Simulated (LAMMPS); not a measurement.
MD of Al (fcc) with 10 % of Al sites Co at zero pressure over temperature, 4000 atoms; each row names its start.

Computed with classical MD, pair style eam/alloy, file CoAl.eam.alloy; code LAMMPS. This potential was made for the ordered compound CoAl (B2), and the Al-rich alloy here lies far from it. That the crystal melts at 710 K, below the melting point of real aluminium, is a result for this potential and an imposed random solid solution, not a guide to the real alloy.

| T (K), start | state | volume | enthalpy | first peak of g(r), Al-Co | coordination number of Al by Co | D(Al) | D(Co) |
|---|---|---|---|---|---|---|---|
| 300, crystal | crystal; no diffusion seen in 30 ps | 16.0638 ± 0.0005 Å³/atom | -3.4851 ± 0.0001 eV/atom | 2.62 Å, height 5.5 | 1.20 (counted to 3.46 Å) | - | - |
| 710, crystal | liquid | 17.670 ± 0.002 Å³/atom | -3.3342 ± 0.0002 eV/atom | 2.49 Å, height 4.7 | 1.07 (counted to 3.50 Å) | (2.54 ± 0.01) × 10^-5 cm²/s | (1.39 ± 0.04) × 10^-5 cm²/s |
| 970, melt | liquid | 18.1393 ± 0.0010 Å³/atom | -3.2515 ± 0.0001 eV/atom | 2.49 Å, height 4.0 | 1.06 (counted to 3.54 Å) | (5.9 ± 0.1) × 10^-5 cm²/s | (4.3 ± 0.2) × 10^-5 cm²/s |
| 1170, melt | liquid | 18.466 ± 0.002 Å³/atom | -3.1913 ± 0.0002 eV/atom | 2.47 Å, height 3.7 | 1.03 (counted to 3.50 Å) | (8.75 ± 0.03) × 10^-5 cm²/s | (7.2 ± 0.3) × 10^-5 cm²/s |
| 1420, melt | liquid | 18.840 ± 0.003 Å³/atom | -3.1199 ± 0.0004 eV/atom | 2.45 Å, height 3.3 | 1.01 (counted to 3.50 Å) | (1.22 ± 0.02) × 10^-4 cm²/s | (1.04 ± 0.06) × 10^-4 cm²/s |

Caution (row 300, crystal): the random arrangement on this lattice is imposed, and need not be a phase that exists in equilibrium.

Caution (rows 710, crystal; 970, melt; 1170, melt; 1420, melt): a run this short can hold a crystal over, or a liquid under, the potential's own melting point, which these runs don't give.

States go by the mean squared displacement: a species diffuses where it passes 1.5 Å², still rises and gives D over 1e-6 cm²/s; a crystal has left its structure where atoms lie 0.35 Å off their sites on average or a cubic box changes its shape by 3 %, or the axial ratios of another lie 8 % off the starting cell's, which the potential's own relaxation can also do.

Errors of D are the spread over four groups of atoms in one short run; a floor of about 5 %, a picked value, is safer.

Errors shown are sampling errors alone.
